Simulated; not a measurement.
The parent structure is HfO2 in the fluorite structure (space group Fm-3m, No. 225).

```xyz
3
Lattice="0.0000 2.5294 2.5294 2.5294 0.0000 2.5294 2.5294 2.5294 0.0000" Properties=species:S:1:pos:R:3 pbc="T T T"
Hf     0.0000     0.0000     0.0000
O      1.2647     1.2647     1.2647
O      3.7942     3.7942     3.7942
```

The other end (x = 1) is ZrO₂ in the fluorite structure (space group Fm-3m, No. 225): 10.98 Å³/atom, gap 3.89 eV; this end may not be an ambient phase.

Level of theory: r2SCAN/PAW, scalar-relativistic without spin-orbit coupling, earlier PAW set.

Perturbation: a fraction x = 0.333 of the Hf sites is given to Zr, ordered in a cell of 9 atoms (starting symmetry P-3m1) and fully relaxed.

Starting cell:

```yaml
crystal:
  lattice:
    - [-2.53449, 0.00000, -2.53449]
    - [2.53449, -2.53449, 0.00000]
    - [-5.06899, -5.06899, 5.06899]
  atoms:
    - { symbol: Hf, position: [0.00000, 0.00000, 0.00000] }
    - { symbol: Zr, position: [0.33333, 0.66667, 0.66667] }
    - { symbol: Hf, position: [0.66667, 0.33333, 0.33333] }
    - { symbol: O, position: [0.33333, 0.66667, 0.91667] }
    - { symbol: O, position: [0.66667, 0.33333, 0.58333] }
    - { symbol: O, position: [0.00000, 0.00000, 0.25000] }
    - { symbol: O, position: [0.00000, 0.00000, 0.75000] }
    - { symbol: O, position: [0.33333, 0.66667, 0.41667] }
    - { symbol: O, position: [0.66667, 0.33333, 0.08333] }
```

**Question.** Predict the new gap character and deviation of the volume from the linear.

**Answer.** The gap character (in this cell's own zone, which can be folded) comes out as indirect, M → Γ; the deviation of the volume from the linear (Vegard-type) interpolation is 0.0 %.

Each cell is one ordered arrangement of few atoms, which overstates ordering effects compared with a random alloy. Spin-orbit coupling, missing from the scalar runs, can matter with Hf. Whether these cells are dynamically stable was not tested. This is not the structure that HfO2 has at room temperature and ambient pressure. This is not the structure that ZrO2 has at room temperature and ambient pressure. Labels are those of the standard path for the cell's own space group.
